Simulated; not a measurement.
**TeO2 (Pbca, No. 61; start mp-2125; structure not from a measured cell)**

Computed with PBE-D4 (PAW).

Settings: plane-wave cutoff 500 eV, 8×8×4 k mesh (along the axes of the cell as run), gaussian smearing 0.02 eV, scalar-relativistic PAW data made under PBE.

Cell (relaxed at this level):

```cif
data_O16Te8
_chemical_formula_sum 'Te8 O16'
_space_group_name_H-M_alt 'Pbca'
_space_group_IT_number 61
_space_group_name_Hall '-P 2ac 2ab'
_cell_length_a 5.42353
_cell_length_b 5.70442
_cell_length_c 11.80340
_cell_angle_alpha 90.000
_cell_angle_beta 90.000
_cell_angle_gamma 90.000
loop_
_space_group_symop_operation_xyz
  'x, y, z'
  '-x, -y, -z'
  '-x+1/2, -y, z+1/2'
  'x+1/2, y, -z+1/2'
  'x+1/2, -y+1/2, -z'
  '-x+1/2, y+1/2, z'
  '-x, y+1/2, -z+1/2'
  'x, -y+1/2, z+1/2'
loop_
_atom_site_label
_atom_site_type_symbol
_atom_site_symmetry_multiplicity
_atom_site_Wyckoff_symbol
_atom_site_fract_x
_atom_site_fract_y
_atom_site_fract_z
_atom_site_occupancy
Te1 Te 8 c 0.02130 0.12798 0.12048 1
O1 O 8 c 0.21598 0.42350 0.17397 1
O2 O 8 c 0.14525 0.33465 0.46812 1
```

```
Item                            Value
--------  ---------------------------
band gap  2.12 eV (on the SCF k mesh)
```

Note: the relaxation could not lower the start's symmetry, so the cell can be a saddle point above a distorted one.

Spin–orbit coupling is not included.

A start named mp-… is a Materials Project structure, which need not be a measured phase.
